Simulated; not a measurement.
The reference is ZnSe in the zinc blende structure (space group F-43m, No. 216; a = 5.733 Å). Axes: x, y, z lie along the cube axes.

Level of theory: PBE (PAW; 420 eV plane waves; no SOC).

Before the change:

The pressure is 0.00 GPa and the valley order is Γ 1.15 eV; L along ⟨111⟩ 2.49 eV.

Modification: the cell is stretched by 3.00 % along z with no lateral relaxation; the atoms relax in the strained cell.

**Question.** Predict the new pressure, valley order and energy relative to the base.

**Answer.** The pressure (mean of the normal stresses, compression positive) goes from zero to -1.58 GPa; the valley order (the lowest conduction-band minima on the path, energy above the VBM, named in the base's zone) changes from Γ 1.15 eV; L along ⟨111⟩ 2.49 eV to Γ 1.00 eV; L along [111] 2.39 eV; the energy goes up by 5.2 meV/atom.

The levels and masses belong to the bands next to the band gap. No phonon test of stability was made.
